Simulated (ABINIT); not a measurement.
**Several settings converged on InN (R3m, 2 atoms in the cell)**

```
CELL_PARAMETERS angstrom
      0.00000     2.47755     2.47755
      2.47755     0.00000     2.47755
      2.47755     2.47755     0.00000
ATOMIC_POSITIONS crystal
  In 0.00583 0.00583 0.00583
  N  0.25000 0.25000 0.25000
```

Base method: LDA (PW92), PAW (JTH v2.0 LDA PAW) (plane waves; ABINIT).

Base settings: pseudos = [In.LDA_PW-JTH.xml, N.LDA_PW-JTH.xml]; ecut = 26 Ha; pawecutdg = 52 Ha; occopt = 3; tsmear = 0.02 eV; ngkpt = 4 4 4; nshiftk = 1; shiftk = 0 0 0; potentials = JTH v2.0 LDA PAW; nband = 14.

The count of work is k-points × plane waves × bands × iterations; it is no time. 

**The k-point mesh**

The second cell is the first with its lattice scaled by 0.98.

Only quantities that move along the ladder and can be compared are tabulated.

These are the values that this program gave, and no reference: the one-centre exchange-correlation terms come from a truncated expansion.

```csv
ngkpt,free energy less the last step's (meV/atom),energy of the compressed cell less the first (meV/atom),pressure (GPa),largest difference of a force vector from the last step's (eV/Å),count of work / last
2 2 2,662.89,41.65,2.38,0.004,0.010
4 4 4,29.97,21.20,-1.47,0.008,0.069
5 5 5,8.78,19.78,-1.65,0.004,0.10
7 7 7,1.10,19.74,-1.74,0.001,0.22
11 11 11,0.03,19.48,-1.76,0.000,0.72
12 12 12,0.00,19.46,-1.76,0.000,1.0
```

Coarsest ngkpt that holds the pressure within 1 GPa of the last step, with all finer ones: 4 4 4, at 0.069 of the last step's count of work; the step before is off by 4.1 GPa.

Coarsest ngkpt that holds the free energy within 0.5 meV/atom of the last step, with all finer ones: 11 11 11; the step before is off by 1.1 meV/atom.

Coarsest ngkpt that holds the forces within 0.005 eV/Å of the last step, with all finer ones: 5 5 5, at 0.10 of the last step's count of work; the step before is off by 0.008 eV/Å.

The energy difference between the two cells stays within 1 meV/atom of the last step's from 5 5 5 on, the total only from 11 11 11 on: much of the error is common to both cells and cancels.

**The k-point mesh at a smearing width of 0.05 eV**

In this ladder: tsmear = 0.05 eV.

Only quantities that move along the ladder and can be compared are tabulated.

These are the values that this program gave, and no reference: the one-centre exchange-correlation terms come from a truncated expansion.

| ngkpt | free energy less the last step's (meV/atom) | pressure (GPa) | count of work / last |
|---|---|---|---|
| 4 4 4 | 29.23 | -1.47 | 0.014 |
| 5 5 5 | 8.43 | -1.65 | 0.020 |
| 6 6 6 | 2.77 | -1.71 | 0.033 |
| 9 9 9 | 0.18 | -1.75 | 0.083 |
| 10 10 10 | 0.08 | -1.75 | 0.12 |
| 15 15 15 | 0.00 | -1.76 | 0.36 |
| 22 22 22 | 0.00 | -1.76 | 1.0 |

Coarsest ngkpt that holds the free energy within 5 meV/atom of the last step, with all finer ones: 6 6 6, at 0.033 of the last step's count of work; the step before is off by 8.4 meV/atom.

Coarsest ngkpt that holds the pressure within 0.1 GPa of the last step, with all finer ones: 6 6 6, at 0.033 of the last step's count of work; the step before is off by 0.11 GPa.

**The width of Gaussian smearing**

In this ladder: occopt = 7; ngkpt = 7 7 7.

Narrow widths need finer meshes than wide ones, so the last steps can hold mesh noise.

Only quantities that move along the ladder and can be compared are tabulated; pressure and forces are left out, as mesh noise rules them at narrow widths.

These are the values that this program gave, and no reference: the one-centre exchange-correlation terms come from a truncated expansion.

| tsmear | free energy less the last step's (meV/atom) |
|---|---|
| 1 eV | -9.52 |
| 0.5 eV | -1.62 |
| 0.3 eV | -0.69 |
| 0.1 eV | 0.00 |

Widest tsmear that holds the free energy within 5 meV/atom of the last step, with all finer ones: 0.5 eV; the step before is off by 9.5 meV/atom.

On the base run: the starting cell has typed, rounded lattice constants, without a prior relaxation at this level. Its lattice was rescaled by up to half a per cent. One atom was moved a little off its site on purpose. The run gives no clean gap (levels at the Fermi energy touch, overlap or are partly filled at this smearing), which alone does not show that the compound is a metal. Without a gap this mesh is coarse (it stands for a supercell whose shortest vector is 14 Å).

Left out of this page: 2 runs of the series with a known weakness of the program.
